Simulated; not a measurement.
Consider Pt vacancy in fcc Pt, neutral cell. The step: one Pt atom jumps into the vacancy from a nearby Pt site; the atom moves 2.67 Å along (0.00, 0.47, -0.47) of the unit cell; the moving atom starts with neighbours 4 Pt at 2.74, 2 Pt at 2.81, 4 Pt at 2.83, Pt at 2.87 Å and ends with 4 Pt at 2.74, 2 Pt at 2.81, 4 Pt at 2.83, Pt at 2.87 Å. DFT values are from the program (plane-wave PAW, 420 eV unless said) in a cell of 32 host sites, spin-restricted, static, with no finite-size correction. Forms of the defect that were not tried may lie lower. For the PBE band: the saddle point's order was not checked, and it lies on a symmetry element of the cell, where a band can be held.

```tsv
Level	Forward barrier (eV)	Cost of the band or of the saddle's single point
CHGNet universal potential (has no charge state), its own band	0.59	-
PBE, a 3×3×3 k-point mesh shifted by half a step, band relaxed	1.36	very roughly 30 core-minutes
PBE, a 5×5×5 k-point mesh shifted by half a step, same geometries	1.26	around 8 core-minutes (rough)
r2SCAN at 500 eV, a 3×3×3 k-point mesh shifted by half a step, same geometries	[?]	very roughly 5 core-minutes
```

Task: Some entries are withheld; supply them.

Result: 
- r2SCAN at 500 eV, a 3×3×3 k-point mesh shifted by half a step, same geometries, Forward barrier (eV): 1.25

The program is a first-principles code.
